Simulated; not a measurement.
Cl on the 1x1 (0001) surface of hexagonal WC (cut with top plane W), one in a 2x2 cell, energies for each (29.6 Å²). Energies are against ½ Cl2(g), without zero-point or thermal terms; each row is named by its start.

The numbers are results of PBE (plane waves to 420 eV, PAW), not measurements.

Slab: 29 atoms, 8.4 Å thick at the start under the adsorbate (thin: gaps and levels are the slab's own); k 6x6x1, smearing 0.1 eV, dipole-corrected; 12 atoms held, the rest relaxed; each run with such symmetry as its start has; no spin, no spin-orbit, no U, no dispersion correction.

A negative adsorption energy means that the adsorbate is more stable on the surface than in its reference. Heights count from the host atoms within 0.3 Å of the top one.

| starting site | E_ads (eV) | height (Å) | nearest host atom (Å) | bonded to | Δ work function (eV) | lateral drift (Å) |
|---|---|---|---|---|---|---|
| top W | -1.78 | 2.44 | W 2.36 | W | (withheld) | 0.0 |
| over C at depth 1.4 Å | -2.83 | 1.80 | W 2.50 | 3 W | -0.88 | 0.0 |
| hollow W-W-W | (withheld) | 1.95 | W 2.58 | 3 W | -0.26 | 0.0 |
| bridge W-W (span 2.9 Å) | -2.83 | 1.79 | W 2.50 | 3 W | -0.88 | 0.8 |

Q: Some entries are withheld; supply them.

A: 
- top W, Δ work function (eV): 0.69
- hollow W-W-W, E_ads (eV): -2.53
